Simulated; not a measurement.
Given:

```
Rh
1.0
    2.69609     0.00000     0.00000
    0.00000     2.69609     0.00000
    1.34804    -1.34804     1.92449
Rh
1
Direct
  0.00000   0.00000   0.00000
```

No spin polarisation.

Method: PBE (PAW; 420 eV plane waves; no SOC). Settings: 29×29×29 k-points, 0.1 eV Fermi–Dirac smearing.

Q: Predict the band gap and pressure.

A: The band gap is zero and the pressure (mean of the normal stresses, compression positive) is 1.5 GPa.

The cells carry an imposed strain or load. No phonon test of stability was made. The final runs are not spin-polarised. The cell was made from Rh in the fcc (Cu type) structure (space group Fm-3m, No. 225) by this change: biaxial strain −0.50 %, plane normal [001], relaxed out of plane.
